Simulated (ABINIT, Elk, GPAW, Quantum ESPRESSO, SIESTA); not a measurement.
## BaHfO3 (Pm-3m, 5 atoms in the cell) computed with different codes at matched settings

Self-consistent single point.

```yaml
crystal:
  lattice:
    - [4.12246, 0.00000, 0.00000]
    - [0.00000, 4.12246, 0.00000]
    - [0.00000, 0.00000, 4.12246]
  atoms:
    - { symbol: Ba, position: [0.00000, 0.00000, 0.00000] }
    - { symbol: Hf, position: [0.50000, 0.50000, 0.50000] }
    - { symbol: O, position: [0.50000, 0.00000, 0.50000] }
    - { symbol: O, position: [0.00000, 0.50000, 0.50000] }
    - { symbol: O, position: [0.50000, 0.50000, 0.00000] }
```

Shared settings, as Quantum ESPRESSO writes them: occupations = smearing; smearing = fd; degauss = 0.00147 Ry; K_POINTS = automatic 6 6 6 0 0 0. Potentials and cutoffs stand in the table.

```json
[
 {"code": "GPAW", "model": "PBE+U, GPAW PAW datasets PBE (gpaw-data 1.0.1)", "pressure (GPa)": "–", "gap on the mesh (eV)": "3.879", "cutoff": "900 eV"},
 {"code": "ABINIT", "model": "PBE+U, PAW (JTH v2.0 PBE PAW)", "pressure (GPa)": "10.98", "gap on the mesh (eV)": "3.791", "cutoff": "24 Ha"},
 {"code": "SIESTA", "model": "GGA PBE+U, numerical atomic orbitals DZP, PseudoDojo PBE standard norm-conserving potentials (rewritten from UPF to PSML)", "pressure (GPa)": "12.02", "gap on the mesh (eV)": "3.841", "cutoff": "grid 400 Ry"},
 {"code": "Elk", "model": "PBE+U, all-electron FP-LAPW, Elk's shipped species files, default APW+lo basis", "pressure (GPa)": "–", "gap on the mesh (eV)": "3.808", "cutoff": "rgkmax 7"},
 {"code": "Quantum ESPRESSO", "model": "PBE+U, PSlibrary PAW (PBE) pseudopotentials", "pressure (GPa)": "6.97", "gap on the mesh (eV)": "3.901", "cutoff": "55 Ry"}
]
```

Hubbard term: ortho-atomic; U Hf-5d 1 eV.

A dash marks a value that a program does not give, or that is left out as unsure.

Gaps are read on the mesh.

On GPAW's run: spin-orbit coupling is off. Spin polarisation is off. The U value is a test value, and with U on an open shell several self-consistent states can exist.

The spread over the programs that give each value: pressure within 5.05 GPa; gap on the mesh within 0.110 eV.

SIESTA uses small atom-centred bases, whose incompleteness enters pressures, forces and empty levels differently from a plane-wave cutoff. Elk treats all electrons, but the usual bases taken here (sphere radii, linearisation, local orbitals, empty states) were not tested for convergence, so the values are no reference for the others. The pressure of GPAW is left out: its cutoff lies under the one at which its stress was checked. The same U acts on different projectors in each program, which moves gaps, moments and pressures.

The starting cell has typed, rounded lattice constants, without a prior relaxation at this level. Its lattice was rescaled by a random factor within 2.5 % of one.

Left out of this page: unnamed code (on a method kept out of this collection).
